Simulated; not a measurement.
# A computed series for InN: response to strain

The parent structure is InN in the wurtzite structure (space group P6_3mc, No. 186; a = 3.581 Å, c = 5.788 Å). Axes: x lies along a and z along c of the hexagonal cell.

Strains are applied to the cell and any free atomic positions relax, except that under isotropic strain the fractional positions stay those of the parent; under biaxial strain the out-of-plane vector relaxes too.

Calculations: DFT with PBE, PAW potentials and a 420 eV plane-wave cutoff, scalar-relativistic without spin-orbit coupling.

Notes on the quantities. pressure: mean of the normal stresses, compression positive.

| case | shortest interatomic distance | pressure | space group |
|---|---|---|---|
| base | 2.183 Å | 0.0 GPa | P6_3mc (No. 186) |
| biaxial strain −4.72 %, plane normal [001], relaxed out of plane | 2.137 Å | 8.6 GPa | P6_3mc (No. 186) |
| biaxial strain −2.84 %, plane normal [001], relaxed out of plane | ? | ? | P6_3mc (No. 186) |
| biaxial strain +4.44 %, plane normal [001], relaxed out of plane | 2.206 Å | -5.9 GPa | P6_3mc (No. 186) |
| isotropic strain −2.93 % | 2.119 Å | 13.4 GPa | P6_3mc (No. 186) |
| isotropic strain +0.37 % | 2.191 Å | -1.3 GPa | P6_3mc (No. 186) |
| uniaxial strain ε_xx = +2.19 % | 2.197 Å | -2.5 GPa | Cmc2_1 (No. 36) |
| uniaxial strain ε_zz = +1.02 % | 2.189 Å | -1.2 GPa | P6_3mc (No. 186) |
| uniaxial strain ε_zz = +2.88 % | 2.200 Å | -3.2 GPa | P6_3mc (No. 186) |
| tensor shear ε_xz = −3.25 % | 2.176 Å | 0.0 GPa | Cc (No. 9) |

Problem. Some entries are withheld; estimate them.

Solution. 
- biaxial strain −2.84 %, plane normal [001], relaxed out of plane, shortest interatomic distance: 2.154 Å
- biaxial strain −2.84 %, plane normal [001], relaxed out of plane, pressure: 4.9 GPa

PBE gives the unstrained crystal no gap, though real InN is a semiconductor. The k-mesh is 11×11×6. Stability against distortions was not tested. All final runs are without spin polarisation.
